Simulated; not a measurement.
Base system: BPO$_{4}$ (space group I-4, No. 82; a = 4.3785 Å, c = 6.6667 Å). Axes: x, y, z lie along a, b, c of the conventional cell.

Modification: strain tensor (xx, yy, zz, yz, xz, xy) = (+0.10, −0.87, −1.72, −1.31, −0.02, +0.72) %; the atoms relax in the strained cell.

Levels (PAW): PBEsol (420 eV, scalar-relativistic without spin-orbit coupling); r2SCAN (500 eV, scalar-relativistic without spin-orbit coupling); HSE06 (420 eV, no spin-orbit coupling).

One geometry, relaxed with PBEsol, under each level:

| level | band gap | lowest conduction level above the VBM at special points | pressure |
|---|---|---|---|
| PBEsol | 7.34 eV | Γ 7.34 eV; Z 8.80 eV; R 8.86 eV; X 8.96 eV | 1.88 GPa |
| r2SCAN | 8.16 eV | Γ 8.16 eV; Z 9.83 eV; R 9.88 eV; X 9.97 eV | -0.69 GPa |
| HSE06 | … | … | – |

Give the withheld HSE06 results.


- HSE06, band gap: 9.42 eV
- HSE06, lowest conduction level above the VBM at special points: Γ 9.42 eV; Z 11.06 eV; R 11.12 eV

Single points use the geometry relaxed with PBEsol. Their cutoffs differ, which shifts pressures a little. HSE06 gaps are upper bounds (no full band path). Stability against distortions was not tested. k-point labels follow each cell's own Brillouin zone.
